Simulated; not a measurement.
The reference is TlBr in the CsCl type structure (space group Pm-3m, No. 221).

```
TlBr
1.0
    3.83953     0.00000     0.00000
    0.00000     3.83953     0.00000
    0.00000     0.00000     3.83953
Tl Br
1 1
Direct
  0.00000   0.00000   0.00000
  0.50000   0.50000   0.50000
```

Cartesian axes are those of the cell as printed.

The values are results of an electronic-structure code, LDA, PAW, cutoff 420 eV, spin-orbit coupling left out, not measurements.

Now apply this change: tensor shear ε_xy = +1.43 % (engineering shear γ = 0.0286), atoms relaxed at fixed cell.

Q: Predict the stress tensor and what it implies for the stiffness.

A: Stress of the strained cell less that of the base (GPa, compression positive):
```
   0.03   -0.39    0.00
  -0.39    0.03    0.00
   0.00    0.00    0.05
```

Then −Δσ/γ with γ = 2ε = 0.0286 gives secant stiffness values (nonlinear terms included at this strain): C66 ≈ 14 GPa.

Whether these cells are dynamically stable was not tested.
